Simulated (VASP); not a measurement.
InP: transverse stress against strain

InP (zinc blende, F-43m, 25.712 Å³/atom and stress up to 0.05 GPa in the relaxed cell, cube axes along x, y and z) under an equal strain ε along x and y, with z held. r2SCAN in VASP (plane waves, PAW), 480 eV, 10×10×10 Γ-centred mesh, Gaussian smearing 0.05 eV; ions are relaxed, or left where forces stay under 0.02 eV/Å, within the symmetry of each cell. Stress is positive for a compressed cell.

Here s stands for strain and y for stress zz.

| strain (%) | stress zz (GPa) |
|---|---|
| -1.50 | 1.80 |
| -1.00 | 1.17 |
| -0.50 | 0.59 |
| 0.00 | 0.05 |
| 0.50 | -0.46 |
| 1.00 | -0.96 |
| 1.50 | -1.40 |
| 3.00 | ? |

Task: Using a straight line, estimate the missing y at s = 3.00 from the other rows, showing the fit.

Result: Means: s 0, y 0.113. About the means, the sum of products is -7.4550 and the sum of squares of s is 7.0000; the slope is their ratio. Least squares gives y = 0.113 - 1.0650·s. Residuals (row less fit): 0.090, -0.008, -0.055, -0.063, -0.041, -0.008, 0.085; standard error 0.069 (degrees of freedom: 5). The slope gives the elastic constant 2C12 = 106 ± 3 GPa (± standard error of the fit, which holds the terms cut off). At the withheld row, y = 0.113 - 1.0650 × 3.0 = -3.082 GPa. The calculation gives -2.66 GPa, 0.422 GPa above the prediction (9.5 % of the range of y in the table). The row lies outside the fitted rows, so this is an extrapolation. From the scatter of the fitted rows alone, a prediction at this place has a standard error of 0.108 GPa, so the miss is 3.9 times that.

A polynomial of degree 2 through the 12 other runs of the series gives -2.54 there, so most of the miss is curvature that the fit leaves out. Rows are the converged runs of the series near zero and its far end, less any whose ions stayed unrelaxed beside relaxed ones; series whose fitted rows scatter by over a few per cent of the range, as at a crossing or softening among them, aren't shown in this form. Most that stay on the fit to the last digits aren't either.
